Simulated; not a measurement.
MgO (Fm-3m), r2SCAN, rigid bands: band gap 5.69 eV, N_c = 5.80e18 cm⁻³ and N_v = 2.93e20 cm⁻³ at 300 K, conductivity masses of 0.373 mₑ (electrons) and 2.28 mₑ (holes). Take k_BT = 0.02585 eV.

Find the intrinsic carrier density and the intrinsic Fermi level.

n_i = √(N_c N_v) exp(−E_g/2k_BT) = 4.12e19 × exp(−110.05) = 6.6e-29 cm⁻³. The level lies (k_BT/2) ln(N_v/N_c) = 51 meV from mid-gap (positive towards the conduction band). Each 0.1 eV added to the gap lowers n_i by a factor of 6.9.

What thermal injection velocity √(2k_BT/πm) limits a ballistic channel?

8.81e6 cm/s for electrons and 3.56e6 cm/s for holes, a ratio of √(m_h/m_e) = 2.47, for dilute carriers.

A film of it is 5 nm thick. Estimate the confinement energies in an infinite well.

ħ²π²/(2m t²) = 0.376 eV·nm²/(m/mₑ × t²) gives 40.3 meV for electrons and 6.60 meV for holes, so the gap would widen to about 5.74 eV. Finite barriers and nonparabolic bands lower this, and with several valleys or bands the heaviest mass along the normal sets the lowest level, not this average.

Rigid, parabolic bands with the computed gap; masses take one relaxation time for all states. Spin-orbit coupling is left out.
